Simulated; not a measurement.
# AlN: response to strain

The parent structure is AlN in the wurtzite structure (space group P6_3mc, No. 186; a = 3.1303 Å, c = 5.0180 Å). Axes: x lies along a and z along c of the hexagonal cell.

Strains are applied to the cell and any free atomic positions relax; under biaxial strain the out-of-plane vector relaxes too; under stress the whole cell relaxes.

Calculations: PBE (plane waves to 420 eV, PAW, scalar-relativistic without spin-orbit coupling).

Notes on the quantities. pressure: mean of the normal stresses, compression positive; energy relative to the base: free energy F.

```csv
variant,pressure,band gap,gap character,energy relative to the base,shortest interatomic distance
base,0.00 GPa,4.03 eV,direct at Γ,0 meV/atom,1.903 Å
"biaxial strain −0.89 %, plane normal [001], relaxed out of plane",2.74 GPa,?,direct at Γ,–,1.892 Å
"biaxial strain +0.63 %, plane normal [001], relaxed out of plane",-1.83 GPa,3.91 eV,direct at Γ,–,1.910 Å
isotropic strain −4.41 %,33.99 GPa,5.10 eV,"indirect, Γ → K",+128 meV/atom,1.818 Å
isotropic strain −1.98 %,13.03 GPa,4.56 eV,direct at Γ,?,1.864 Å
isotropic strain +0.32 %,-1.82 GPa,3.95 eV,direct at Γ,?,1.909 Å
uniaxial strain ε_zz = −4.66 %,9.19 GPa,4.15 eV,direct at Γ,+25 meV/atom,1.879 Å
uniaxial strain ε_zz = −1.63 %,3.06 GPa,4.09 eV,direct at Γ,+3.1 meV/atom,1.895 Å
"uniaxial stress, 1 GPa compression along x",–,4.06 eV,direct at Γ,+0.1 meV/atom,1.901 Å
tensor shear ε_yz = −1.36 %,0.01 GPa,3.99 eV,direct at Γ,?,1.896 Å
```

**Question.** Complete the table.

**Answer.** 
- biaxial strain −0.89 %, plane normal [001], relaxed out of plane, band gap: 4.21 eV
- isotropic strain −1.98 %, energy relative to the base: +24 meV/atom
- isotropic strain +0.32 %, energy relative to the base: +0.6 meV/atom
- tensor shear ε_yz = −1.36 %, energy relative to the base: +2.7 meV/atom

Beyond what the load breaks, stability against distortions was not tested. k-point labels follow each cell's own Brillouin zone.

The program is a first-principles code.
